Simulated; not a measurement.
## PbI2: element substitutions

The parent structure is PbI₂ in the CdI2 type structure (space group P-3m1, No. 164).

```yaml
crystal:
  lattice:
    - [4.55930, 0.00000, 0.00000]
    - [-2.27965, 3.94847, 0.00000]
    - [0.00000, 0.00000, 6.97268]
  atoms:
    - { symbol: Pb, position: [0.00000, 0.00000, 0.00000] }
    - { symbol: I, position: [0.33333, 0.66667, 0.27092] }
    - { symbol: I, position: [0.66667, 0.33333, 0.72908] }
```

Each row replaces one element on all its sites; cell and atoms are relaxed.

The values are results of PBE-D3(BJ), scalar-relativistic without spin-orbit coupling, earlier PAW set, not measurements.

```json
[
 {"change": "base", "band gap": "2.19 eV", "c/a ratio": "1.529", "density": "6.10 g/cm³"},
 {"change": "I → Sb", "band gap": "zero", "c/a ratio": "1.364", "density": "8.25 g/cm³"},
 {"change": "Pb → Si", "band gap": "1.47 eV", "c/a ratio": "1.638", "density": "4.70 g/cm³"},
 {"change": "Pb → W", "band gap": "zero", "c/a ratio": "(withheld)", "density": "(withheld)"},
 {"change": "Pb → Tl", "band gap": "zero", "c/a ratio": "1.587", "density": "6.61 g/cm³"}
]
```

Problem. Complete the table.

Solution. 
- Pb → W, c/a ratio: 1.566
- Pb → W, density: 8.39 g/cm³

Other magnetic orders, which the real material may have, were not ruled out. With I and Pb present, leaving out spin-orbit coupling can change the band edges. Whether these cells are dynamically stable was not tested. As relaxed here, PbSb2, SiI2, WI2 and TlI2 are hypothetical phases, not in the database extracts checked. Spin-polarised in the final run: WI2; the other runs are not. An odd electron count without spin: TlI2. The program warned that a D3 coordination switch lies within reach, so dispersion energies are less smooth here.
